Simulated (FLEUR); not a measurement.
# Several settings converged on TiAl (P4mm, 2 atoms in the cell)

```yaml
crystal:
  lattice:
    - [2.84415, 0.00000, 0.00000]
    - [0.00000, 2.84415, 0.00000]
    - [0.00000, 0.00000, 4.09035]
  atoms:
    - { symbol: Ti, position: [0.00000, 0.00000, 0.01222] }
    - { symbol: Al, position: [0.50000, 0.50000, 0.50000] }
```

Base method: FLEUR with PBE, all-electron FLAPW (FLEUR), scalar-relativistic valence.

Base settings: Kmax = 4.1 1/bohr; GmaxXC = 16.4 1/bohr; xcFunctional = pbe; jspins = 1; l_soc = F; mode = hist; fermiSmearingEnergy = 0.00367493 Htr; mesh (inpgen div1-3) = 5 5 4; inpgen gamma flag = true; Gmax = 16.4 1/bohr.

**The k-point mesh**

Moved along: kpt_gamma.

The second cell is the first with its lattice scaled by 0.98.

Only quantities that move along the ladder and can be compared are tabulated.

| kpt_div | free energy less the last step's (meV/atom) | energy of the compressed cell less the first (meV/atom) | largest difference of a force vector from the last step's (eV/Å) |
|---|---|---|---|
| 2 2 2 | -222.42 | -4.95 | 0.349 |
| 3 3 3 | 5.49 | 3.55 | 0.090 |
| 5 5 3 | 28.69 | 13.89 | 0.010 |
| 5 5 4 | 24.09 | 12.98 | 0.013 |
| 7 7 5 | -1.31 | 11.19 | 0.002 |
| 9 9 6 | 1.67 | 11.07 | 0.007 |
| 10 10 7 | 0.00 | 11.05 | 0.000 |

Coarsest kpt_div that holds the free energy within 5 meV/atom of the last step, with all finer ones: 7 7 5; the step before is off by 24 meV/atom.

Coarsest kpt_div that holds the energy of the compressed cell less the first within 0.2 meV/atom of the last step, with all finer ones: 7 7 5; the step before is off by 1.9 meV/atom.

Coarsest kpt_div that holds the forces within 0.02 eV/Å of the last step, with all finer ones: 5 5 3; the step before is off by 0.090 eV/Å.

**The k-point mesh at a smearing width of 0.05 eV**

In this ladder: fermiSmearingEnergy = 0.00183747 Htr. Moved along: kpt_gamma.

The second cell is the first with its lattice scaled by 0.98.

Only quantities that move along the ladder and can be compared are tabulated.

```tsv
kpt_div	free energy less the last step's (meV/atom)	energy of the compressed cell less the first (meV/atom)	largest difference of a force vector from the last step's (eV/Å)
4 4 3	38.03	10.88	0.004
6 6 4	-0.69	11.36	0.005
9 9 6	2.12	10.71	0.010
10 10 7	0.04	10.62	0.001
15 15 11	0.00	10.35	0.000
```

Coarsest kpt_div that holds the forces within 0.005 eV/Å of the last step, with all finer ones: 10 10 7; the step before is off by 0.010 eV/Å.

Coarsest kpt_div that holds the energy of the compressed cell less the first within 0.2 meV/atom: not settled: the last two steps still differ by 0.27 meV/atom, over half the tolerance, so the ladder does not show it.

Coarsest kpt_div that holds the free energy within 1 meV/atom of the last step, with all finer ones: 10 10 7; the step before is off by 2.1 meV/atom.

The energy difference between the two cells stays within 1 meV/atom of the last step's from 9 9 6 on, the total only from 10 10 7 on: much of the error is common to both cells and cancels.

**The width of Gaussian smearing**

In this ladder: mode = gauss; kpt_div = 8 8 7.

Narrow widths need finer meshes than wide ones, so the last steps can hold mesh noise.

Only quantities that move along the ladder and can be compared are tabulated; pressure and forces are left out, as mesh noise rules them at narrow widths.

```tsv
fermiSmearingEnergy	total energy (no entropy term) less the last step's (meV/atom)
0.0367493 Htr	205.34
0.0183747 Htr	48.48
0.0110248 Htr	16.92
0.00367493 Htr	0.00
```

Widest fermiSmearingEnergy that holds the total energy (no entropy term) within 5 meV/atom: not settled: the last two steps still differ by 17 meV/atom, over half the tolerance, so the ladder does not show it.

On the base run: the starting cell has typed, rounded lattice constants, without a prior relaxation at this level. Its lattice was rescaled by up to half a per cent. One atom was moved a little off its site on purpose. Spin polarisation is off. Values depend on the basis (sphere radii, cutoffs, local orbitals), which need not be converged.

Left out of this page: 2 runs of the series outside the window shown, repeating another row's setting, or not comparable.
